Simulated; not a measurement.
## One base run on the (001) slab of Tc (cut from a parent of space group no. 194; 4 atoms in the cell) and variants with one to three settings moved

```xyz
4
Lattice="2.7394 0.0000 0.0000 -1.3697 2.3724 0.0000 0.0000 0.0000 22.5772" Properties=species:S:1:pos:R:3 pbc="T T T"
Tc     0.0212    -0.0118    14.5696
Tc     0.0100    -0.0085    10.1940
Tc     0.0294     1.5769     7.9660
Tc     1.3090     0.8158    12.4248
```

Base run A: PBE, PAW files, self-consistent single point.

Its settings: kpoints.mp_grid.grid = 9 9 1; hamiltonian.xc = pbe; hamiltonian.pseudopotentials = {kind: paw} (the program's default PAW files); scf.occupations.method = fermi_dirac; scf.occupations.width = 0.1 eV.

The starting cell comes from a database of computed structures (which also holds hypothetical and non-ambient phases and stackings), without a prior relaxation at this level. The slab is cut from that crystal, and its faces are unrelaxed. Its close-packed layers are stacked ABAC (double hcp), not ABAB as in ordinary hcp Tc. Its atoms were displaced at random. Spin polarisation is off. In the base run, forces exceed 1 eV/Å.

ΔF is the free energy per atom less that of run A. 

Runs:
- B: kpoints.mp_grid.grid: 9 9 1 → 5 5 1; kpoints.mp_grid.shift: default → 0.5 0.5 0
- C: scf.occupations.method: fermi_dirac → methfessel_paxton; scf.occupations.width: 0.1 eV → 0.2 eV
- D: kpoints.mp_grid.grid: 9 9 1 → 6 6 1; scf.occupations.width: 0.1 eV → 0.03 eV
- E: vacuum of 12 angstrom (first run: 16 Å); efield.axis: default → 3; efield.dipole_correction: default → true
- F: scf.convergence.dr2_threshold: default (1e-07 eV) → 1e-05 eV
- G: kpoints.mp_grid.grid: 9 9 1 → 8 8 1
- H: scf.eigensolver.kind: default (the program chose band_cg) → davidson
- I: scf.mixing.algorithm: default (the program chose MSR1) → broyden; scf.mixing.ndim: default → 2
- J: scf.mixing.algorithm: default (the program chose MSR1) → anderson; scf.mixing.beta: default → 0.02

```
run  ΔF (meV/atom)  largest force (eV/Å)  k-points
---  -------------  --------------------  --------
A             0.00                 1.648        41
B             -3.1                 1.646        13
C             18.9                 1.770        41
D             30.8                 1.939        20
E             0.02                 1.649        41
F             0.00                 1.648        41
G             -3.3                 1.516        34
H             0.00                 1.648        41
I             0.00                 1.648        41
J             0.00                 1.648        41
```

Run B against A: The free energy drops by 3.1 meV/atom and the largest force hardly changes (1.648 to 1.646 eV/Å).

Run D against A: The free energy goes up by 30.8 meV/atom and the largest force goes from 1.648 to 1.939 eV/Å.

Run G against A: The free energy drops by 3.3 meV/atom and the largest force goes from 1.648 to 1.516 eV/Å.

Keys are those of the program.
